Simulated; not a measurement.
Cost and result by functional for the adsorption energy of H on the 1x1 (0001) surface of PdCoO2 (cut with top plane Pd), one in a 2x2 cell, started at the site 'bridge Pd-Pd (span 2.9 Å)', in the program (plane waves, PAW). Single points on the PBE structure, on one kind of machine; costs are rough ratios of the slab run's core time (references not counted) to the cheapest single point. r2SCAN's cost holds its higher cutoff (500 against 420 eV). Differences are taken against r2SCAN for comparison alone: no measured value is at hand, so the table doesn't rank accuracy.

Host crystal: PdCoO2, a metal or without a clear band gap (PBE).

Slab: 37 atoms, 12.1 Å thick at the start under the adsorbate; k 6x6x1, smearing 0.1 eV, dipole-corrected; 16 atoms held, the rest relaxed; start symmetry kept, larger cells not searched; no spin (magnetic order not tried), no spin-orbit, no U, no dispersion correction. At the end it is bonded to 3 Pd. In PBE it is, or lies within 0.03 eV of, the lowest of the starts that converged. These notes are the PBE run's. Adsorption energies are against ½ H2(g). A negative adsorption energy means that the adsorbate is more stable on the surface than in its reference.

| functional | relative cost | adsorption energy (eV) | less r2SCAN (eV) |
|---|---|---|---|
| RPBE | 1 | -0.32 | 0.18 |
| r2SCAN | 3 | -0.50 | 0.00 |
| PBE (the relaxed run's value) | – | -0.49 | 0.01 |

The values span 0.18 eV, while the single points' costs differ by a factor of roughly 3. Differences are of unrounded values.

The program is an electronic-structure code.
